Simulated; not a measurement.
For CdCO3 (R-3c, No. 167), PBE (plane waves, PAW) gives:

- lattice parameter a: 4.998 Å
- lattice parameter c: 16.635 Å
- formation enthalpy: -1.350 eV/atom

Q: What does r²SCAN-D4 (PAW) give for the same quantities?

A: 
- lattice constant a: 4.936 Å (falls by 1.2 %)
- lattice parameter c: 16.188 Å (drops by 2.7 %)
- formation enthalpy: -1.537 eV/atom (moves by -0.187 eV/atom)

For comparison: formation enthalpy -1.556 eV/atom (measured, 298 K, copied from a table, unchecked, not corrected to a static lattice; as tabulated in the CRC Handbook).

Changes are worked out from the printed values.

Unless a cell is named, each level is at its own relaxed cell (PBE 12.00, r²SCAN-D4 11.39 Å³/atom).

The program's density-functional and Hartree–Fock values are scalar-relativistic unless marked +SOC, with PAW data made under PBE.
